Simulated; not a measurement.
Terminations of the (111) surface of fcc Al, measured from the surface 'clean 1x1'. Atoms come from or go to: Al: fcc Al, Cr: bcc Cr, antiferromagnetic, Mg: hcp Mg, Mn: fcc-type Mn, layered antiferromagnet, Nb: bcc Nb, Pd: fcc Pd, Rh: fcc Rh, Ru: hcp Ru, Sn: beta tin. ΔE is the energy of forming the row's surface from that one (negative: more stable at these reservoirs); the vacuum level's shift is aligned on the shared bottom. No zero-point or thermal terms. These are constructed structures in small cells; real faces may alloy, dewet or reconstruct in larger ones, and not all known structures of the face are among them. Slabs of about 12 Å, Fermi-Dirac smearing of 0.1 eV. Bottom of the slabs: a bare face, its two planes held. Relaxed from the named starts with such symmetry as they have, on meshes of like density; energies extrapolated to zero smearing; spin only where a row says so; no spin-orbit coupling, no U. Brackets mark spin-polarised runs, whose order is one that fits the cell. A dash marks a value that is undefined for that row (no clear gap, or no work function of a gapped slab) or was not read reliably on its mesh.

The numbers are results of PBE (plane waves to 420 eV, PAW), not measurements.

```tsv
surface	atoms added per 1x1	ΔE per 1x1 (eV)	shift of the vacuum level (eV)	work function (eV)
a pseudomorphic layer of Nb in the host's stacking	+1 Nb	[?]	1.20	5.22
a pseudomorphic layer of Pd in the host's stacking	+1 Pd	-0.82	0.54	4.60
a pseudomorphic layer of Rh in the other hollow	+1 Rh	[?]	0.67	4.72
a layer of Nb in place of the third plane	-1 Al, +1 Nb	-0.27	0.22	3.93
a pseudomorphic layer of Cr in the other hollow [spin, 3.3 μB a cell]	+1 Cr	[?]	-0.11	3.95
p(2x2) layer of Sn, one a cell, on the site that continues the host's stacking	+0.25 Sn	0.00	0.18	4.23
one row in 3 of the top plane missing	-0.333 Al	0.15	0.04	4.10
a pseudomorphic layer of Ru in the host's stacking	+1 Ru	[?]	0.85	4.92
a layer of Mg in place of the second plane	-1 Al, +1 Mg	0.18	-0.04	4.01
clean 1x1	none	0.00	0.00	4.03
(√3x√3)R30° surface alloy, Pd on one Al site of the top plane	-0.333 Al, +0.333 Pd	-0.51	0.16	4.25
a pseudomorphic layer of Mn in the host's stacking [spin, 3.7 μB a cell]	+1 Mn	0.63	-0.03	4.00
```

Problem. Complete the blanks.

Solution. 
- a pseudomorphic layer of Nb in the host's stacking, ΔE per 1x1 (eV): 0.65
- a pseudomorphic layer of Rh in the other hollow, ΔE per 1x1 (eV): -0.47
- a pseudomorphic layer of Cr in the other hollow [spin, 3.3 μB a cell], ΔE per 1x1 (eV): 1.16
- a pseudomorphic layer of Ru in the host's stacking, ΔE per 1x1 (eV): 0.39
